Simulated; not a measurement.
**BaF2: response to strain**

Consider BaF2 in the fluorite structure (space group Fm-3m, No. 225; a = 6.246 Å). Axes: x, y, z lie along the cube axes.

Strains are applied to the cell and any free atomic positions relax; under biaxial strain the out-of-plane vector relaxes too; under stress the whole cell relaxes.

The values are results of PBE/PAW, no spin-orbit coupling, not measurements.

Notes on the quantities. pressure: mean of the normal stresses, compression positive.

| case | volume per atom | electron mass | space group | gap character | pressure |
|---|---|---|---|---|---|
| base | 20.31 Å³ | 0.49 mₑ (at Γ) | Fm-3m (No. 225) | indirect, a point along ⟨110⟩, about 0.6 Å⁻¹ from Γ → Γ | 0.00 GPa |
| biaxial strain −2.59 %, plane normal [001], relaxed out of plane | 19.71 Å³ | 0.51 mₑ out of plane, 0.48 mₑ in plane (at Γ) | I4/mmm (No. 139) | indirect, k = (0.222, 0.222, 0.222) in the run's primitive reciprocal basis → Γ | 1.67 GPa |
| biaxial strain −1.43 %, plane normal [001], relaxed out of plane | 19.98 Å³ | 0.49 mₑ (at Γ) | I4/mmm (No. 139) | indirect, k = (0.222, 0.222, 0.222) in the run's primitive reciprocal basis → Γ | 0.91 GPa |
| biaxial strain −1.16 %, plane normal [001], relaxed out of plane | 20.04 Å³ | 0.49 mₑ (at Γ) | I4/mmm (No. 139) | indirect, k = (0.222, 0.222, 0.222) in the run's primitive reciprocal basis → Γ | (withheld) |
| biaxial strain −4.44 %, plane normal [110], relaxed out of plane | 19.33 Å³ | – | Immm (No. 71) | indirect, Σ₀–Γ (50 % along) → Γ | 3.06 GPa |
| isotropic strain −2.75 % | 18.68 Å³ | 0.48 mₑ (at Γ) | Fm-3m (No. 225) | – | 5.51 GPa |
| isotropic strain +0.85 % | 20.83 Å³ | 0.49 mₑ (at Γ) | Fm-3m (No. 225) | indirect, a point along ⟨110⟩, about 0.6 Å⁻¹ from Γ → Γ | -1.29 GPa |
| isotropic strain +2.24 % | 21.71 Å³ | 0.50 mₑ (at Γ) | Fm-3m (No. 225) | indirect, a point along ⟨110⟩, about 0.6 Å⁻¹ from Γ → Γ | -3.06 GPa |
| uniaxial stress, 8 GPa tension along z | (withheld) | 0.59 mₑ along z, 0.49 mₑ across (at Γ) | I4/mmm (No. 139) | indirect, Γ–X (54 % along) → Γ | – |
| uniaxial stress, 3 GPa compression along x | (withheld) | 0.47 mₑ along x, 0.50 mₑ across (at Γ) | I4/mmm (No. 139) | indirect, S₀–Γ (50 % along) → Γ | – |

Problem. What belongs in the blanks?

Solution. 
- biaxial strain −1.16 %, plane normal [001], relaxed out of plane, pressure: 0.73 GPa
- uniaxial stress, 8 GPa tension along z, volume per atom: 21.30 Å³
- uniaxial stress, 3 GPa compression along x, volume per atom: 19.92 Å³

Effective masses come from finite differences of ±0.01 Å⁻¹. Stability under load was not tested beyond the relaxation. k-point labels follow each cell's own Brillouin zone.
